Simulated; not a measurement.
**O3 on the 1x1 (101) (indexed on the two-atom tetragonal cell) surface of TiAl (cut with top plane Al + Ti), one in a 2x1 cell, started at the site 'hollow Al-Ti-Ti over Al at depth 2.4 Å'**

Calculation: PBE with D3(BJ) dispersion (plane waves to 420 eV, PAW).

Set-up: 19 atoms, 7.1 Å thick at the start under the adsorbate (thin: gaps and levels are the slab's own); mesh 5x6x1; 0.1 eV smearing; dipole correction on; 8 atoms held, the rest relaxed; start symmetry kept, larger cells not searched; no spin, no spin-orbit, no U. At the end the three separate O atoms form 5 O–Al and 4 O–Ti bonds in all (several to the same metal atoms). In D3-corrected PBE it is, or lies within 0.03 eV of, the lowest of the starts that converged.

```
Quantity                                                                                                                       Result
--------------------------------------------------------------------------------------  ---------------------------------------------
energy of the end state, in which the adsorbate came apart, against O3(g)                                                   -15.09 eV
work function of the top face                                                                                                 5.01 eV
change of the work function                                                                                                   0.70 eV
change of the step from the bottom to the top vacuum level, against the clean slab                                            0.71 eV
energy released by relaxation                                                                                                14.31 eV
height of the binding atom over the mean of the host atoms within 0.3 Å of the top one                                        0.980 Å
largest move of a host atom                                                                                                    0.20 Å
note                                                                                    the adsorbate left its starting site by 1.1 Å
cost                                                                                                   around 19 core-minutes (rough)
```

A negative adsorption energy means that the adsorbate is more stable on the surface than in its reference.
